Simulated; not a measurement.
A structure of InS on InS (facing S atop S, which symmetry holds and which is mostly a maximum against sliding; InS a predicted or substrate-bound sheet, here free) off equilibrium:

```xyz
8
Lattice="3.8734 0.0000 0.0000 -1.9367 3.3545 0.0000 0.0000 0.0000 31.5000" Properties=species:S:1:pos:R:3 pbc="T T T"
S      1.9367     1.1182     9.0000
In     0.0000     2.2363    10.1900
In     0.0000     2.2363    13.0100
S      1.9367     1.1182    14.2000
S      1.9367     1.1182    17.3000
In     0.0000     0.0000    18.4900
In     0.0000     0.0000    21.3100
S      1.9367     1.1182    22.5000
```

All values below come from PBE+D3(BJ) (plane waves to 420 eV, PAW). Scalar-relativistic, without spin–orbit coupling. Its k-point mesh 9×9×1, Fermi–Dirac width 0.01 eV. A dipole correction is on.

### Question
What forces act on the atoms (eV/Å, in the order given)?

### Answer
| atom | Fx | Fy | Fz |
|---|---|---|---|
| S1 | 0.000 | 0.000 | -0.027 |
| In2 | 0.000 | 0.000 | 0.127 |
| In3 | 0.000 | 0.000 | -0.214 |
| S4 | 0.000 | 0.000 | -0.302 |
| S5 | 0.000 | 0.000 | 0.302 |
| In6 | 0.000 | 0.000 | 0.213 |
| In7 | 0.000 | 0.000 | -0.127 |
| S8 | 0.000 | 0.000 | 0.027 |
